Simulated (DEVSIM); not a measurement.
Device: TiN/AlN/n-GaSb capacitor, at 400 K.

```csv
layer (left to right),material,thickness (nm),Nd (cm⁻³)
1,AlN,12.0,-
2,GaSb,7600,1.2e15
```

Metal gate on the left, work function 4.7 eV. Fixed charge at the semiconductor interface 0 cm⁻² (in units of +e); interface traps 1.1e12 cm⁻² eV⁻¹, uniform in energy, neutral level at 0.3 of the gap above the valence band.

The device is made up for the run: typed textbook-type constants, with dimensions and the other settings drawn at random. Values at 300 K; Nc and Nv go as T^1.5, mobilities as T to minus their exponent, the gap by Varshni's rule with the affinity fixed.

```csv
parameter,AlN,GaSb
gap (eV),6.1,0.726
affinity (eV),1.9,4.06
permittivity,8.5,15.7
Nc (cm⁻³),-,2.1e17
Nv (cm⁻³),-,1.8e19
Varshni α (eV/K),-,0.00042
Varshni β (K),-,140
```

Simulated with DEVSIM: 1D Poisson equation in equilibrium, Boltzmann statistics, complete ionisation; no quantum confinement or tunnelling. Metal contacts follow the ideal Schottky-Mott rule: no Fermi-level pinning, no interface dipoles.

Problem. Tabulate band edges, carrier densities and field at 0.1 V on the gate.

Solution. Energies count from the Fermi level of the right contact; mesh points crowd at the junctions.

| x (μm) | Ec (eV) | Ev (eV) | n (cm⁻³) | p (cm⁻³) | field (V/cm) |
|---|---|---|---|---|---|
| 0.000 | 2.700 | -3.400 | < 1e2 | < 1e2 | -48000 |
| 0.001492 | 2.693 | -3.407 | < 1e2 | < 1e2 | -48000 |
| 0.004519 | 2.679 | -3.421 | < 1e2 | < 1e2 | -48000 |
| 0.008759 | 2.658 | -3.442 | < 1e2 | < 1e2 | -48000 |
| 0.01164 | 2.645 | -3.455 | < 1e2 | < 1e2 | -48000 |
| 0.01290 | 0.481 | -0.207 | 2.8e11 | 6.9e16 | -25000 |
| 0.01582 | 0.474 | -0.214 | 3.5e11 | 5.6e16 | -23000 |
| 0.02716 | 0.451 | -0.236 | 6.6e11 | 2.9e16 | -17000 |
| 0.05022 | 0.419 | -0.269 | 1.7e12 | 1.1e16 | -12000 |
| 0.1059 | 0.367 | -0.321 | 7.8e12 | 2.5e15 | -7600 |
| 0.2403 | 0.289 | -0.399 | 7.4e13 | 2.6e14 | -4400 |
| 0.7622 | 0.198 | -0.490 | 1.0e15 | 1.9e13 | -320 |
| 1.825 | 0.192 | -0.495 | 1.2e15 | 1.6e13 | ≈ 0 |
| 4.294 | 0.192 | -0.495 | 1.2e15 | 1.6e13 | ≈ 0 |
| 6.599 | 0.192 | -0.495 | 1.2e15 | 1.6e13 | ≈ 0 |
| 7.193 | 0.192 | -0.495 | 1.2e15 | 1.6e13 | ≈ 0 |
| 7.439 | 0.192 | -0.495 | 1.2e15 | 1.6e13 | ≈ 0 |
| 7.541 | 0.192 | -0.495 | 1.2e15 | 1.6e13 | ≈ 0 |
| 7.591 | 0.192 | -0.495 | 1.2e15 | 1.6e13 | ≈ 0 |
| 7.604 | 0.192 | -0.495 | 1.2e15 | 1.6e13 | ≈ 0 |
| 7.609 | 0.192 | -0.495 | 1.2e15 | 1.6e13 | ≈ 0 |
| 7.612 | 0.192 | -0.495 | 1.2e15 | 1.6e13 | ≈ 0 |
